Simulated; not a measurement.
Troubleshooting the program: a failed run on FeSi2Se4 (P-1, 7 atoms in the cell). The aim is a self-consistent single point with DFT, PBEsol, plane waves, PAW files made with PBE.

The input file:

Input:
```yaml
# Fe(SiSe2)2
crystal:
  lattice:
    - [3.549977, 0.000000, 0.000000]
    - [0.007008, 6.414402, 0.000000]
    - [1.710044, 2.900366, 7.260437]
  atoms:
    - { symbol: Fe, position: [0.000000, 0.000000, 0.000000], spin: 4.0 }
    - { symbol: Si, position: [0.576090, 0.594470, 0.846060] }
    - { symbol: Si, position: [0.423910, 0.405530, 0.153940] }
    - { symbol: Se, position: [0.127490, 0.449830, 0.734910] }
    - { symbol: Se, position: [0.872510, 0.550170, 0.265090] }
    - { symbol: Se, position: [0.608340, 0.963160, 0.776640] }
    - { symbol: Se, position: [0.391660, 0.036840, 0.223360] }
basis:
  ecutwfc: 420.0
kpoints:
  mp_grid: { grid: [7, 4, 4], shift: [0.5, 0.5, 0.5] }
hamiltonian:
  xc: pbesol
  pseudopotentials: { paw: { folder: ./paw }, kind: paw }
magnetization:
  spin_polarized: true
scf:
  occupations: { method: fixed }
output:
  forces: true
  eigenvalues: true
  stress: true
```

Log, with long lists cut:

```
Error: inconsistent input (scf.occupations.method, magnetization): a σ = 0 step fill (method: fixed, or a smearing width below the step floor) with no hard lock on the total moment puts the same N_el/2 bands in each spin channel, which gives a total moment of zero, but the starting moments sum to +4.0000 μB; make the starting moments (crystal.atoms[].spin / magnetization.per_species / magnetization.initial_magnetization) sum to zero, or set magnetization.spin_locking.lock_magnetization: hard with an even integer magnetization.initial_magnetization, or use a smearing method with a finite width, such as fermi_dirac
```

### Question
From the messages shown, name the fault and mend the input.

### Answer
The fault is fixed occupations together with starting moments that sum to 4 μB, with no lock on the total moment. Without that lock, fixed occupations fill the same number of bands in each spin channel, which forces a total moment of zero. To fix it, use a smearing, or fix the total moment. The program stopped before any SCF iteration.

The sound input it was made from differs as follows (other fixes are possible):
```diff
-  occupations: { method: fixed }
+  occupations: { method: fermi_dirac, width: 0.1 }
```

With that input, the run converged in 17 iterations: free energy E − TS (on the zero of these files) -27390.3038 eV; Fermi level (on the code's own zero) 7.36 eV; pressure 0.43 GPa; largest force (vector length) 0.479 eV/Å; size of the cell's spin moment 3.55 μB (DFT, PBEsol, plane waves, PAW files made with PBE).

On the sound input: the starting cell comes from a database of computed structures (which also holds hypothetical and non-ambient phases and stackings), without a prior relaxation at this level. Its lattice was rescaled by a random factor within 2.5 % of one. With one magnetic atom in the cell only a parallel order is possible. The program's pressure includes its estimate of the finite-basis (Pulay) stress.
